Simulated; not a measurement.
# ZnSiP2: uniaxial strain ε_zz = +0.75 %

Take ZnSiP$_{2}$ in the chalcopyrite structure (space group I-42d, No. 122; a = 5.306 Å, c = 10.380 Å) as the base. Axes: x, y, z lie along a, b, c of the conventional cell.

One thing is altered: uniaxial strain ε_zz = +0.75 %, all other strain components held at zero; the atoms relax in the strained cell.

Calculations: LDA, PAW, 420 eV (no spin-orbit coupling). k-mesh 9×9×9 (Γ-centred); smearing 0.05 eV (Fermi–Dirac).

* **Volume per atom**: 18.40 Å³ (base 18.27 Å³)
* **Space group**: I-42d (No. 122) (base I-42d (No. 122))
* **Shortest interatomic distance**: 2.248 Å (base 2.242 Å)
* **Energy relative to the base (free energy F)**: +0.5 meV/atom
* **Pressure (mean of the normal stresses, compression positive)**: -0.73 GPa (base 0.00 GPa)
* **Band gap**: 1.19 eV (base 1.11 eV)
* **Gap character**: direct at Γ (base direct at Γ)
* **Width of the top valence band**: 1.31 eV (base 1.35 eV)
* **Electron mass**: 1.4 mₑ along z, 0.24 mₑ across (at Γ) (base 1.5 mₑ along c, 0.24 mₑ across (at Γ))
* **Hole mass**: 0.16 mₑ along z, 0.37 mₑ across (at Γ) (base 0.17 mₑ along c, 0.36 mₑ across (at Γ))
* **Valence-band top at Γ (three highest levels, from the VBM)**: 0.00, -0.08, -0.08 eV (base 0.00, -0.11, -0.11 eV)
* **Stress (xx, yy, zz, yz, xz, xy; compression positive)**: (-0.54, -0.54, -1.11, 0.00, 0.00, 0.00) GPa

Final structure:

```
ZnSiP2
1.0
   -2.65320     2.65320     5.22882
    2.65320    -2.65320     5.22882
    2.65320     2.65320    -5.22882
Zn Si P
2 2 4
Direct
  0.00000   0.00000   0.00000
  0.75000   0.25000   0.50000
  0.50000   0.50000   0.00000
  0.25000   0.75000   0.50000
  0.87500   0.86208   0.48708
  0.13792   0.62500   0.01292
  0.37500   0.38792   0.51292
  0.61208   0.12500   0.98708
```

Masses are band curvatures over ±0.01 Å⁻¹ around the edge. Whether these cells are dynamically stable was not tested.
